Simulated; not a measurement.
Starting structure for a constructed model of the (111) surface of fcc Ir, a layer of W in place of the second plane (bottom of the slab: a bare face, its two planes held).

```yaml
crystal:
  lattice:
    - [2.73720, 0.00000, 0.00000]
    - [-1.36860, 2.37048, 0.00000]
    - [0.00000, 0.00000, 27.50000]
  atoms:
    - { symbol: Ir, position: [0.33333, 0.66667, 0.29224] }
    - { symbol: Ir, position: [0.66667, 0.33333, 0.37351] }
    - { symbol: Ir, position: [0.00000, 0.00000, 0.45478] }
    - { symbol: Ir, position: [0.33333, 0.66667, 0.53605] }
    - { symbol: W, position: [0.66667, 0.33333, 0.62190] }
    - { symbol: Ir, position: [0.00000, 0.00000, 0.70776] }
```

Computed with PBE (plane waves to 420 eV, PAW).

Model: 6-atom slab, 11.4 Å thick at the start with caps and adatoms (thin: gaps and levels are the slab's own), 16x16x1 mesh, Fermi-Dirac 0.1 eV, dipole correction, 2 atoms held, the rest relaxed; start symmetry kept, larger cells not searched; no spin, no spin-orbit, no U. Held atoms (counted from 1): 1, 2.

Task: Which atoms move most when this structure relaxes, how far, and what energy is gained?

Result: the energy falls by 0.26 eV. It is one candidate, not shown to be the stable structure of the face. Moves over a fifth of the largest (Å, atoms counted from 1):

```json
[
 {"atom": "Ir6", "Δx": "0.00", "Δy": "0.00", "Δz": "-0.25"},
 {"atom": "W5", "Δx": "0.00", "Δy": "0.00", "Δz": "-0.05"}
]
```

Path of the relaxation:

| step | E − E_final (eV) | largest force component (eV/Å) |
|---|---|---|
| 1 | 0.264 | 1.897 |
| 2 | 0.078 | 1.715 |
| 3 | 0.012 | 0.324 |
| 4 | 0.000 | 0.043 |
| 5 | 0.000 | 0.005 |
